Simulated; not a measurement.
The (110) surface of anatase TiO2 in its 1x1 cell (cut with top plane 2 O + Ti, bottom plane 2 O + Ti), outermost plane spacing 1.34 Å in the ideal cut

Calculation: r2SCAN, at the PBE geometry (plane waves to 500 eV, PAW).

Set-up: 27 atoms, O18Ti9, 10.7 Å thick at the start; mesh 6x5x1; 0.025 eV smearing; dipole correction on; single point; on the structure that PBE left under its start's symmetry; no spin, no spin-orbit, no U.

| Item | Result |
|---|---|
| surface energy (mean of both faces) | 1.35 J/m² |
| ionisation potential (bulk valence edge below the top vacuum level) | 7.02 eV |
| electron affinity (the ionisation potential less the bulk band gap) | 4.52 eV |
| gap of the slab on its k-mesh | 2.64 eV |
| highest filled level below the top vacuum level | 7.11 eV |
| cost | about 6 core-minutes (a rough figure) |
